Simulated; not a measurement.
Starting structure for Cu on the 1x1 (110) surface of 3C silicon carbide (cut with top plane C + Si), one in a 2x2 cell, started at the site 'top Si'.

Host crystal: 3C silicon carbide, with a band gap (PBE, scalar-relativistic without spin-orbit coupling).

```xyz
49
Lattice="6.1943 0.0000 0.0000 0.0000 8.7600 0.0000 0.0000 0.0000 27.0000" Properties=species:S:1:pos:R:3 pbc="T T T"
C      0.0000     3.2273     9.6400
C      0.0000     7.6073     9.6400
C      3.0971     3.2273     9.6400
C      3.0971     7.6073     9.6400
Si     1.5486     2.3762     9.8826
Si     1.5486     6.7562     9.8826
Si     4.6457     2.3762     9.8826
Si     4.6457     6.7562     9.8826
C      1.5486     1.0384    11.1621
C      1.5486     5.4184    11.1621
C      4.6457     1.0384    11.1621
C      4.6457     5.4184    11.1621
Si     0.0000    -0.0299    11.1216
Si     0.0000     4.3501    11.1216
Si     3.0971    -0.0299    11.1216
Si     3.0971     4.3501    11.1216
C      0.0000     3.2647    12.7216
C      0.0000     7.6447    12.7216
C      3.0971     3.2647    12.7216
C      3.0971     7.6447    12.7216
Si     1.5486     2.1693    12.7410
Si     1.5486     6.5493    12.7410
Si     4.6457     2.1693    12.7410
Si     4.6457     6.5493    12.7410
C      1.5486     1.0745    14.2783
C      1.5486     5.4545    14.2783
C      4.6457     1.0745    14.2783
C      4.6457     5.4545    14.2783
Si     0.0000    -0.0209    14.2591
Si     0.0000     4.3591    14.2591
Si     3.0971    -0.0209    14.2591
Si     3.0971     4.3591    14.2591
C      0.0000     3.2281    15.8378
C      0.0000     7.6081    15.8378
C      3.0971     3.2281    15.8378
C      3.0971     7.6081    15.8378
Si     1.5486     2.1597    15.8784
Si     1.5486     6.5397    15.8784
Si     4.6457     2.1597    15.8784
Si     4.6457     6.5397    15.8784
C      1.5486     1.0368    17.3600
C      1.5486     5.4168    17.3600
C      4.6457     1.0368    17.3600
C      4.6457     5.4168    17.3600
Si     0.0000     0.1858    17.1174
Si     0.0000     4.5658    17.1174
Si     3.0971     0.1858    17.1174
Si     3.0971     4.5658    17.1174
Cu     3.0971     0.1858    19.6200
```

All values below come from PBE (plane waves to 420 eV, PAW).

Model: 49-atom slab, 7.7 Å thick at the start under the adsorbate (thin: gaps and levels are the slab's own), 3x3x1 mesh, Fermi-Dirac 0.01 eV, dipole correction, 24 atoms held, the rest relaxed; start symmetry kept, larger cells not searched; spin-polarised, no spin-orbit, no U, no dispersion correction. Held atoms (counted from 1): 1, 2, 3, 4, 5, 6, 7, 8, 9, 10, 11, 12, 13, 14, 15, 16, 17, 18, 19, 20, 21, 22, 23, 24.

**Question.** Which atoms move most when this structure relaxes, how far, and what energy is gained?

**Answer.** the energy falls by 1.67 eV. The run ends with a moment of 0.1 μB a cell, a value that depends on the mesh. At the end it is bonded to 2 C + 2 Si. In PBE it is, or lies within 0.03 eV of, the lowest of the starts that converged. Moves over a fifth of the largest (Å, atoms counted from 1):

```
atom    Δx    Δy     Δz
----  ----  ----  -----
Cu49  0.00  2.09  -1.24
```

Path of the relaxation:

| step | E − E_final (eV) |
|---|---|
| 1 | 1.667 |
| 3 | 1.277 |
| 6 | 0.778 |
| 8 | 0.430 |
| 10 | 0.249 |
| 12 | 0.123 |
| 15 | 0.003 |
| 17 | 0.000 |
